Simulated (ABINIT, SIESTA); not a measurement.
# SIESTA against ABINIT: the two-point bulk modulus of tetrahedral semiconductors

PBE single points on the same cell and mesh in two programs: ABINIT (plane waves, norm-conserving pseudopotentials (PseudoDojo nc-sr-05 PBE standard)) and SIESTA (numerical atomic orbitals DZP, PseudoDojo PBE standard norm-conserving potentials (rewritten from UPF to PSML)), each at the cutoffs shown, which weren't converged row by row, so neither column is a reference. The number in brackets is the space group.

Here x stands for two-point bulk modulus, ABINIT and y for two-point bulk modulus, SIESTA.

| crystal | two-point bulk modulus, ABINIT (GPa) | two-point bulk modulus, SIESTA (GPa) | cell as run (Å³/atom) | k mesh | cutoffs |
|---|---|---|---|---|---|
| HgTe (216) | 36.4 | 44.6 | 37.44 | 7×7×7 | 1116 eV / grid 4082 eV |
| Sn (227) | 58.6 | 63.6 | 34.15 | 9×9×9 | 980 eV / grid 4762 eV |
| GaSb (216) | 66.7 | ? | 28.37 | 8×8×8 | 1088 eV / grid 4082 eV |
| GaP (216) | 78.5 | 77.1 | 21.48 | 5×5×5 | 1088 eV / grid 5442 eV |
| AlAs (216) | 88.5 | 95.4 | 22.67 | 8×8×8 | 1143 eV / grid 4082 eV |
| SiC (216) | 250.6 | 254.9 | 10.36 | 10×10×10 | 1116 eV / grid 4082 eV |
| C (227) | 579.3 | 592.3 | 5.41 | 13×13×13 | 1116 eV / grid 5442 eV |

Fit y of the 6 rows that show it with a straight line. With u = x - 182, the rows have u = -145.60, -123.40, -103.50, -93.50, 68.60, 397.30. Means: u -0.016667, y 187.98. About the means, the sum of products is 221580 and the sum of squares of u is 218430; the slope is their ratio. Least squares gives y = 188.00 + 1.01442·u. Residuals (row less fit): 4.30, 0.78, -5.91, 2.25, -2.69, 1.27; standard error 4.12 (degrees of freedom: 4). Full agreement would be y = x; this line has slope 1.014 and stands 6.0 GPa from it at x = 182.0.

**Question.** Estimate the missing y (x = 66.7); what did the run itself give?

**Answer.** u = -115.30, so y = 188.00 + 1.01442 × (-115.30) = 71.0 GPa. The calculation gives 65.2 GPa, 5.8 GPa below the prediction (1.1 % of the range of y in the table). The row lies between fitted rows. From the scatter of the fitted rows alone, a prediction at this place has a standard error of 4.56 GPa, so the miss is 1.3 times that.

Copying x would have missed this row by 1.5. The cells are not relaxed at this level: typed lattice constants and structures from a database of calculations, some with the lattice rescaled by up to 2.5 %. The modulus is -ΔP/Δln V between the cell and a copy with its lattice scaled by 0.98 at fixed fractional positions; it lies above the value at zero pressure where the cells are compressed. Symmetry fixes the atomic positions in these crystals, so holding them changes nothing. SIESTA: values carry the incompleteness of an atom-centred basis, and the energy shift that sets the orbitals' range differs between rows (0.005 Ry for HgTe, 0.01 Ry for GaP), which can add to the scatter. The rows, and the inner row withheld, were drawn at random from non-magnetic crystals of this class with sound runs on fine meshes; tables whose line scatters by over 5 % of the range, or whose columns agree throughout, aren't shown.
